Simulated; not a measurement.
**A computed series for CrAs: response to strain and stress**

The parent structure is CrAs in the NiAs type structure (space group P6_3/mmc, No. 194; a = 3.5751 Å, c = 5.5202 Å; ferromagnetic; relaxed with 0.1 eV smearing). Axes: x lies along a and z along c of the hexagonal cell.

Atoms relax in every strained cell; under biaxial strain the out-of-plane vector relaxes too, while under uniaxial strain and shear all other cell strains are held at zero.

Level of theory: Kohn–Sham DFT with the PBEsol functional, run with PAW and 420 eV plane waves, scalar-relativistic without spin-orbit coupling.

Notes on the quantities. energy relative to the base: free energy F.

```tsv
case	energy relative to the base	volume per atom	pressure
base	0 meV/atom	15.28 Å³	0.0 GPa
biaxial strain −0.86 %, plane normal [001]	–	15.11 Å³	1.1 GPa
uniaxial strain ε_xx = −2.57 %	+5.3 meV/atom	14.88 Å³	2.9 GPa
uniaxial strain ε_yy = −0.78 %	+0.5 meV/atom	15.16 Å³	0.9 GPa
uniaxial strain ε_zz = −5.77 %	+38 meV/atom	14.39 Å³	8.7 GPa
tensor shear ε_xy = −3.88 %	+13 meV/atom	15.25 Å³	-0.2 GPa
```

Magnetic state unchecked against other starts. Relaxations keep the symmetry of their start, so a distortion to a lower symmetry or another phase is not found. Real CrAs has the orthorhombic MnP type structure at ambient conditions, with helical antiferromagnetic order at low temperature; the NiAs type is its high-temperature form, so the ferromagnetic NiAs-type cell here is a model state, not the ground state.
